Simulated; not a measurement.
Defect migration in RbBr (Fm-3m): interstitial Rb, charge state +1. The step: a concerted move, in which Rb travels most; the atom moves 3.49 Å along (0.00, 0.00, -0.50) of the unit cell; the moving atom starts with neighbours 4 Br at 3.14; 4 Rb at 3.56 Å and ends with 4 Br at 3.14; 4 Rb at 3.56 Å. A PBE band (plane-wave PAW, the Γ point alone, 64 host sites, 27 SCF runs with any check of the saddle's order, static, no finite-size correction) gives a forward barrier of 0.46 eV. The saddle point's order was not checked, and it lies on a symmetry element of the cell, where a band can be held. The charge state is imposed; whether it is stable for some Fermi level was not computed. Sites that were not tried may lie lower.

Single points at the band's start and saddle point can refine it. Rough cost of one point, in units of the band's mean SCF on the same machine:

| Level | Cost of one point |
|---|---|
| PBE, a 2×2×2 k-point mesh shifted by half a step | about 8 |
| r2SCAN at 500 eV, the Γ point alone | about 3 |

Question: Which of these move the barrier by more than 0.1 eV, and how far does each move it?

Answer: Not one does. PBE, a 2×2×2 k-point mesh shifted by half a step: +0.02 eV; r2SCAN at 500 eV, the Γ point alone: +0.03 eV. Each functional is compared with PBE at the same k-points.

The program is a first-principles code.
